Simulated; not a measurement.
How the enthalpy of formation of AlH3 (R-3c, No. 167, 8 atoms in the cell; start mp-23933) moves with the method

No measured value is used here. The values are static-lattice energies at 0 K against fcc Al and H2 gas, without zero-point or thermal terms, which matter for a hydride so close to zero.

| level (code) | value (eV/atom) |
|---|---|
| LDA | -0.133 |
| PBE | -0.003 |
| PBEsol | -0.031 |
| PBE-D3(BJ) | -0.027 |
| PBE-D4 | (withheld) |

Task: What belongs in the gaps?

Result: 
- PBE-D4, value (eV/atom): -0.019

LDA, PBE, PBEsol, PBE-D3(BJ), PBE-D4: the relaxation could not lower the start's symmetry, so the cell can be a saddle point above a distorted one. Each level is taken at its own relaxed cell. The program's density-functional and Hartree–Fock values are scalar-relativistic unless marked +SOC, with PAW data made under PBE.

A start named mp-… is a Materials Project structure, which need not be a measured phase.
